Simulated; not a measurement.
Step 2 of the relaxation of Ti on the O site in anatase TiO2, charge +2: positions (Å) and forces (eV/Å). Computed with PBE, PAW (plane waves to 420 eV). 2×2×2 shifted k-points, no spin polarisation. The relaxation began from the geometry relaxed at the charge before, with small random moves. The added Ti has already left the O site: the atoms have rearranged into what amounts to a Ti interstitial and an O vacancy.

```
108
Lattice="11.3963 0.0000 0.0000 0.0000 11.3963 0.0000 0.0000 0.0000 9.7007" Properties=species:S:1:pos:R:3:forces:R:3 pbc="T T T"
Ti     0.0027    -0.2524    -0.1029    0.0080    0.3652   -0.4212
Ti     0.0150     1.9607     2.6123   -0.1208   -0.0117   -0.5002
Ti     1.9220     0.0781     7.2833   -0.0173   -0.0976   -0.0732
Ti     1.9904     1.9389     4.8217   -0.2283    0.1825    0.1737
Ti    -0.0182    -1.7721     2.3811   -0.0493   -0.2303    0.2493
O     -0.0011    -0.0792     7.6272   -0.0569    0.0098    0.0996
O      0.0192     0.2805     1.7141   -0.0230    0.1003    0.1794
O      0.0020     1.9608     4.4429   -0.0011   -0.0315    0.4244
O      1.9455     0.1044     5.2767    0.0329   -0.3125   -0.2495
O      1.8625     0.1170     9.2381   -0.0930   -0.0176    0.2764
O      1.9127     1.9536     2.8675    0.3185   -0.0306   -0.1868
O      1.8498     1.9563     6.8728    0.0114    0.0385    0.0155
Ti    -0.0030     4.1407    -0.1240    0.0406    0.0259    0.0586
Ti     0.0013     5.6884     2.3933   -0.0369   -0.1579    0.0746
Ti     1.9224     3.8306     7.2832   -0.0259   -0.0183   -0.0783
Ti     2.0150     5.5987     4.8267   -0.0915   -0.0262   -0.0150
O      0.0054     3.6299     1.7263   -0.0090   -0.0452   -0.0969
O     -0.0029     3.9771     7.6273   -0.0118   -0.0037    0.0429
O      0.0016     5.8962     0.3975   -0.0055   -0.0094   -0.0494
O     -0.0036     5.6940     4.5048    0.0478   -0.1408    0.0006
O      1.9505     3.8071     5.2529    0.0126    0.0151    0.0129
O      1.8564     3.7816     9.2519   -0.0220    0.0161    0.0461
O      1.8876     5.6354     2.8262    0.0854    0.0009   -0.0361
O      1.9725     5.7699     6.7733   -0.0107    0.0056    0.0372
Ti    -0.0062     7.6462    -0.3581    0.0822   -0.0712   -0.0286
Ti    -0.0043     7.6638     4.2775    0.0220    0.0405   -0.0227
Ti     2.0224     7.6575     7.2259    0.0013    0.0782   -0.0499
Ti     2.0209     9.6930     4.8034   -0.1473    0.1351    0.3705
O     -0.0086     7.6289     2.3643    0.0108    0.3906   -0.0696
O     -0.0006     7.6463     7.5205   -0.0334    0.0020    0.0240
O      0.0175     9.3984     0.3919   -0.0477   -0.2224    0.0700
O     -0.0121     9.6301     4.5297    0.0015    0.0142   -0.1789
O      1.7348     7.6523     5.0784    0.0779    0.0597    0.0293
O      1.9109     7.6467     9.1524   -0.0217    0.0035   -0.0128
O      1.8895     9.6459     2.8510   -0.0260    0.0135   -0.2614
O      1.9769     9.5274     6.7784   -0.0186   -0.0415    0.0141
Ti     3.8131     0.0688    -0.0201    0.0403   -0.0364   -0.1490
Ti     3.8285     1.9497     2.3875   -0.0771    0.0333   -0.0914
Ti     5.7023     0.0480     7.2444   -0.0523   -0.0985    0.0317
Ti     5.7011     1.9537     4.8506   -0.0038   -0.0378    0.0600
O      3.8032     0.0547     1.9532    0.0221    0.0535    0.1868
O      3.8033     0.0565     7.6843    0.0163    0.0206   -0.0292
O      3.7973     1.9508     0.3843    0.0033    0.0120    0.0461
O      3.8199     1.9481     4.4058    0.1688   -0.0150    0.0376
O      5.7040     0.0493     5.2440   -0.0036    0.0170   -0.0106
O      5.6975     0.0418     9.2720    0.0024   -0.0010   -0.0030
O      5.6967     1.9463     2.8205   -0.0019   -0.0127   -0.0647
O      5.6993     1.9490     6.8288    0.0033    0.0350    0.0229
Ti     3.8226     3.8347    -0.0243   -0.0295    0.0202   -0.0045
Ti     3.8076     5.7374     2.3536   -0.0654   -0.0219    0.0054
Ti     5.6976     3.8504     7.2407    0.0023    0.0678    0.0213
Ti     5.6973     5.7415     4.8214    0.0158    0.0163    0.0181
O      3.8208     3.8420     1.9638    0.0045   -0.0633    0.0576
O      3.8010     3.8456     7.6849   -0.0103   -0.0039   -0.0163
O      3.7555     5.7446     0.3766    0.0105    0.0030   -0.0112
O      3.8168     5.7718     4.3886    0.0243   -0.0038    0.0241
O      5.6939     3.8531     5.2457    0.0013    0.0056   -0.0099
O      5.6972     3.8595     9.2725    0.0334    0.0047   -0.0257
O      5.6991     5.7643     2.7930   -0.0261    0.0117   -0.0086
O      5.6983     5.7442     6.8178    0.0069   -0.0669   -0.0025
Ti     3.8342     7.6504    -0.0139   -0.0136   -0.0270   -0.0146
Ti     3.8136     9.5542     2.3564   -0.0022   -0.0089   -0.0158
Ti     5.7008     7.6459     7.1829   -0.0452    0.0418    0.0081
Ti     5.7065     9.5652     4.8223    0.0204   -0.0221    0.0396
O      3.7432     7.6467     1.9520    0.0068    0.0410    0.0419
O      3.8363     7.6466     7.6308    0.0237   -0.0054    0.0124
O      3.7566     9.5485     0.3767    0.0058   -0.0041    0.0130
O      3.8229     9.5315     4.3990    0.0650    0.0215   -0.0348
O      5.7003     7.6494     5.2400   -0.0035   -0.0105   -0.0411
O      5.6971     7.6465     9.2687    0.0257   -0.0043    0.0187
O      5.6996     9.5379     2.7943   -0.0661   -0.0101   -0.0128
O      5.7002     9.5546     6.8172    0.0124    0.0296   -0.0009
Ti     7.5712     0.0633    -0.0181    0.0025   -0.0686   -0.1012
Ti     7.5581     1.9647     2.3905    0.1593   -0.0801   -0.0648
Ti     9.4818     0.0767     7.2960    0.0561    0.1034   -0.0082
Ti     9.4215     1.9476     4.7979    0.1124    0.1467    0.1961
O      7.5755     0.0488     1.9631   -0.0169    0.2755    0.0497
O      7.6008     0.0494     7.6867   -0.0291    0.0297    0.0195
O      7.5904     1.9488     0.3885   -0.0035    0.0630    0.0689
O      7.5769     1.9547     4.4121   -0.1139    0.0112   -0.0519
O      9.4389     0.0983     5.2411    0.0125    0.1655    0.1385
O      9.5376     0.1358     9.2637    0.1228   -0.1102   -0.0212
O      9.4871     1.9529     2.8559   -0.2465   -0.0306   -0.1030
O      9.5471     1.9470     6.8721   -0.0009   -0.0033   -0.0505
Ti     7.5773     3.8261    -0.0217   -0.0273    0.0611   -0.0526
Ti     7.5876     5.7459     2.3529    0.0617    0.0516    0.0546
Ti     9.4734     3.8165     7.2799    0.0145    0.0094   -0.0549
Ti     9.3820     5.5986     4.8232    0.0249    0.0385   -0.0452
O      7.5711     3.8454     1.9689   -0.0005   -0.1152    0.0137
O      7.5952     3.8407     7.6852    0.0150   -0.0080    0.0160
O      7.6366     5.7455     0.3775    0.0019   -0.0477   -0.0175
O      7.5771     5.7709     4.3967   -0.0147   -0.0132   -0.0297
O      9.4468     3.8088     5.2564    0.0033   -0.1168   -0.0022
O      9.5352     3.7839     9.2568    0.0231   -0.0094    0.0284
O      9.5013     5.6328     2.8252   -0.0243   -0.0034   -0.0176
O      9.4187     5.7665     6.7763    0.0167    0.0256    0.0719
Ti     7.5569     7.6428    -0.0078    0.0020    0.0442    0.0116
Ti     7.5960     9.5743     2.3505    0.0033   -0.1758    0.0383
Ti     9.3720     7.6410     7.2217    0.0573   -0.0476   -0.0572
Ti     9.3803     9.7142     4.8484    0.1537   -0.2682   -0.2292
O      7.6504     7.6516     1.9522   -0.0137   -0.0705   -0.0073
O      7.5655     7.6477     7.6314   -0.0604    0.0020   -0.0044
O      7.6383     9.5466     0.3670   -0.0033    0.0868    0.0320
O      7.5855     9.5296     4.3941   -0.0942    0.0077   -0.0612
O      9.6598     7.6452     5.0815   -0.1014    0.0436    0.0715
O      9.4868     7.6507     9.1517   -0.0261   -0.0026    0.0190
O      9.4992     9.6574     2.8026    0.1640    0.0043    0.1045
O      9.4214     9.5333     6.7747   -0.0009   -0.0128    0.0779
```

The cell's energy here lies 0.078 eV above the relaxed end, reached after 9 steps.
